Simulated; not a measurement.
## Cohesive energy of L1₂ (Cu3Au-type) Pt3Co at several levels of theory

No measured value is used here.

```
level (code)                   value (eV/atom)  cell (Å³/atom)
-----------------------------  ---------------  --------------
LDA                        (withheld)           13.73
BLYP                             4.48           15.56
PBE                              5.47           14.66
PBEsol-D3(BJ)                    6.98           13.66
r²SCAN-D4                  (withheld)           14.38
B3LYP (VWN-RPA form)             4.15           15.35
r²SCANh                          5.28           14.50
```

Question: Complete the blanks.

Answer: 
- LDA, value (eV/atom): 7.04
- r²SCAN-D4, value (eV/atom): 5.80

Free atoms are in the lowest state found; at levels without +SOC their spin–orbit coupling is left out. For r²SCAN-D4 the Pt atom was started without a moment, though the real atom's ground state is a triplet, so this value depends on the atomic state too. Spin-polarised runs: LDA (parallel moments), BLYP (parallel moments), PBE (parallel moments), PBEsol-D3(BJ) (parallel moments), r²SCAN-D4 (parallel moments), B3LYP (VWN-RPA form) (parallel moments), r²SCANh (parallel moments). Density-functional levels without +SOC have no spin–orbit coupling, which shifts binding energies of heavy elements. BLYP: the cell is over a tenth larger than the published one: the level's own overestimate first of all, though another phase or state, or a fault of the published cell, is possible. BLYP, PBE, PBEsol-D3(BJ), B3LYP (VWN-RPA form), r²SCANh: the free atom's electronic state is in doubt. Each level is taken at its own relaxed cell. Cutoffs and k meshes differ between the levels. The program's density-functional and Hartree–Fock values are scalar-relativistic unless marked +SOC, with PAW data made under PBE.
